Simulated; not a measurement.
Start from LaAlO₃ in the cubic perovskite structure (space group Pm-3m, No. 221; a = 3.812 Å).

(Cell as relaxed with PBE.)

Levels (PAW, earlier PAW set): PBE (420 eV, no spin-orbit coupling); r2SCAN (500 eV, spin-orbit coupling left out).

Each level relaxes its own structure.

| base | PBE | r2SCAN |
|---|---|---|
| volume per atom | 11.08 Å³ | 10.86 Å³ |
| lattice parameter a | 3.812 Å | 3.786 Å |
| band gap | 3.50 eV | 4.02 eV |

Now apply this change: a hydrostatic pressure of 7 GPa.

| quantity | PBE | r2SCAN |
|---|---|---|
| shortest interatomic distance | 1.885 Å | 1.874 Å |
| smallest direct gap | 3.66 eV | 4.17 eV |
| band gap | 3.56 eV | 4.09 eV |

PBE's shortest interatomic distance lies 0.011 Å above r2SCAN's (0.6 %); PBE's smallest direct gap lies 0.51 eV below r2SCAN's; PBE's band gap lies 0.523 eV below r2SCAN's. Neither level is exact; r2SCAN is the comparison here, not a measurement.

Load acts through the strain it causes; cell and atoms are relaxed under it. No phonon test of stability was made. Competing high-pressure phases were not computed. Many cubic perovskites are stable only at high temperature; tilts and polar distortions were not tested.
